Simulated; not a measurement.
**A computed series for Cu3N: carrier doping**

The parent structure is Cu$_{3}$N (space group Pm-3m, No. 221; a = 3.787 Å).

Carriers are added at fixed cell with a uniform background; the Fermi–Dirac width is that of 300 K.

Calculations: DFT with r2SCAN, PAW potentials and a 500 eV plane-wave cutoff, no spin-orbit coupling.

Notes on the quantities. Fermi level from band edge: Fermi level relative to the doped band's edge (positive inside the band; to 0.05 eV).

| hole density (10^21 cm⁻³) | Fermi level from band edge (eV) |
|---|---|
| 1.5 | 0.20 |
| 2 | 0.25 |
| 7 | ? |
| 10 | 0.65 |

Fit E_F = C n^s, fitted as a line in log–log form (a parabolic band gives s = 2/3) to the rows shown and predict the withheld row.

Least squares on the printed values gives C = 0.16 eV, s = 0.61 (largest residual 0.01 eV); this predicts 0.52 eV, and the run gives 0.50 eV, in agreement.

Charged cell with a jellium background: band edges are those of the host's band count, energies are not comparable with the neutral cell, and many-body gap narrowing is missing. Whether these cells are dynamically stable was not tested. The final runs are not spin-polarised.
